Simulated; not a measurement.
Structure of amorphous gallium oxide (Ga$_{24}$O$_{36}$) (periodic cell):

```
Ga2O3
1.0
    9.12095    -0.33509     0.11041
   -0.33509     9.08741    -0.00209
    0.11041    -0.00209     9.73895
Ga O
24 36
Cartesian
  7.81610   0.58302   1.35221
  8.55370   6.34743   2.93272
  5.33944   5.07029   3.22320
  7.00946   6.59203   9.60105
  7.85365   3.26169   2.74749
  1.97255   8.51422   8.32722
  5.02449   7.03341   7.54935
  3.18801   2.69025   4.52038
  3.10545   3.99743   1.21742
  4.39866   8.83920   0.55502
  2.81996   7.00466   2.76666
  0.13769   0.73031   3.84874
  6.16843   3.02032   0.47576
  0.81913   6.04431   0.36654
  7.92388   8.62810   7.75337
  0.01125   4.34603   5.11776
  3.25807   5.42776   5.51664
  6.47933   1.74322   5.55158
  4.37914   3.52635   7.72640
  6.84777   7.81442   4.63137
  3.84535   8.60401   5.41457
  2.48066   0.90769   1.73880
  1.33401   2.10031   6.68858
  7.54386   4.06376   7.43037
  0.68983   0.84359   2.06145
  5.31058   7.44506   5.61110
  1.90497   4.27804   4.99368
  6.57733   6.41346   3.34687
  1.12455   6.95245   8.55344
  7.53784   0.25421   6.12869
  7.42216   0.17658   3.22546
  5.10237   7.21363   9.55715
  3.06570   2.55416   2.50036
  3.12862   2.58067   6.73475
  2.86014   7.10999   4.65594
  0.93940   0.47901   7.54643
  3.51927   8.68925   2.29036
  6.08700   3.69785   2.26767
  4.71843   1.21694   4.86773
  6.95683   6.98884   7.73626
  3.53797   8.33181   7.26477
  3.13829   0.43165   9.70790
  7.89918   2.48250   4.48152
  6.05770   2.85005   7.03564
  1.57513   1.48799   4.85439
  4.47167   4.22324   4.64385
  5.97488   1.08280   0.62670
 -0.02687   3.30043   6.87933
  6.86534   4.50386   9.08031
  8.04148   2.44229   1.10543
  8.11763   5.94765   1.08818
  1.19226   7.02426   1.98127
  7.80297   8.48344   9.65517
  3.81892   5.52651   2.18250
  8.74272   7.60208   4.39668
  7.92667   5.13290   6.02273
  4.43983   3.36362   9.60877
 -0.13806   4.90761   3.25770
  4.08579   5.38467   7.21741
  1.58316   4.40404   0.37367
```

Methods: PBE, scalar-relativistic without spin-orbit coupling; r2SCAN, scalar-relativistic without spin-orbit coupling; PBE0, scalar-relativistic without spin-orbit coupling. Neutral PBE cell, which sets geometry, pressure and energy: sampling: a 2×2×2 Γ-centred mesh; Fermi-Dirac width 0.02 eV; no spin polarisation. Exact exchange is cut at the faces of this 9 Å cell, which leaves hybrid gaps a finite-size error.

It comes from a melt-quench run on a machine-learned potential (CHGNet), relaxed afterwards by DFT. O atoms were pushed apart during the dynamics, to hinder bonds among them. The hot cell started wider than the set density and was brought back towards it in steps. It is the lowest in DFT energy of 2 quenches. It is a model cell: composition and starting density were chosen by hand, and all elements were melted together. No dispersion term was used. A short ab initio anneal came between quench and relaxation. The simulated quench is rapid and tends to freeze in more defects than a deposited or slowly cooled glass has. One small periodic cell is one sample of the glass; other quenches scatter about these values. The volume was held where the preparation left it and the shape relaxed.

Question: Give the pressure, the energy against reference phases and the spacing of the highest filled and lowest empty levels.

Answer: 
```yaml
Pressure on a 2×2×2 Γ-centred mesh: -1.90 GPa
Largest force and stress component on that mesh (the relaxation ran on the zone centre alone): 0.06 eV/Å and 2.0 GPa
Energy relative to beta Ga2O3 (lowest mix at this level among the phases computed, not always the ambient ones): 0.154 eV/atom
Level gap on a 2×2×2 Γ-centred mesh (PBE): 1.20 eV
Level gap at the zone centre (PBE): 1.18 eV
Level gap at the zone centre (r2SCAN): 1.67 eV
Level gap at the zone centre (PBE0): 3.55 eV
Distance between the nearest levels spread over more than a fifth of the atoms or a third of the atoms of their main element (six at least) (PBE, zone centre): 1.99 eV
```

Question: At PBE and the zone centre, how localised are the states just below and above the Fermi level (participation number: the atoms over which a state spreads)?

Answer: The highest filled state is spread over 2.1 atoms' worth, largest on O56, with weights by element (charge in smoothed Voronoi cells) O 0.94, Ga 0.06. The lowest empty state is spread over 53.3 atoms' worth, largest on Ga21, with weights by element (charge in smoothed Voronoi cells) O 0.53, Ga 0.47.

At PBE the levels at the filled edge of the gap are localised (band-tail or defect states), and the nearest spread-out levels lie 2.0 eV apart at the zone centre.

Cut-offs for bonds: Ga-Ga 2.68 Å, Ga-O 2.34 Å, O-O 1.58 Å. Two cations that share two anions don't count as bonded, nor two that share one unless they lie closer than Ga-Ga 2.61 Å.

Added carriers, by PBE, scalar-relativistic without spin-orbit coupling on the zone centre alone. Charged cells keep the cell fixed and stand in a uniform background, with no image correction, at a width of 0.01 eV; where the count is odd the moment is locked at 1 μB, unless the neutral cell bore moments. Each starts from the undistorted neutral geometry alone. PBE's self-interaction favours spread-out carriers, so it can miss traps that a hybrid finds.

Question: What happens at PBE when the cell takes an extra electron and the atoms relax?

Answer: Relaxation lowers the charged cell by 0.01 eV. The largest moves are O35 0.02 Å, Ga21 0.02 Å, O39 0.02 Å, O43 0.02 Å. The level that holds the added charge spreads over 53.1 atoms' worth, most on Ga21 (weight 0.04): a carrier spread over the cell. No bond crosses its cut-off with a change of over 0.15 Å (metal-metal contacts aside). Made neutral again at that geometry, the cell lies +0.01 eV from the neutral start.

Question: What happens at PBE when the cell takes a hole and the atoms relax?

Answer: Relaxation lowers the charged cell by 0.19 eV. The largest moves are O43 0.30 Å, O56 0.21 Å, Ga12 0.19 Å, O31 0.16 Å. The level that was emptied spreads over 3.5 atoms' worth, most on O56 (weight 0.49): a localised (trapped) carrier, which neighbours of that atom can share. No bond crosses its cut-off with a change of over 0.15 Å (metal-metal contacts aside). Made neutral again at that geometry, the cell lies +0.41 eV from the neutral start (a closed shell was imposed there, with levels 0.23 eV apart, so this is an upper bound).
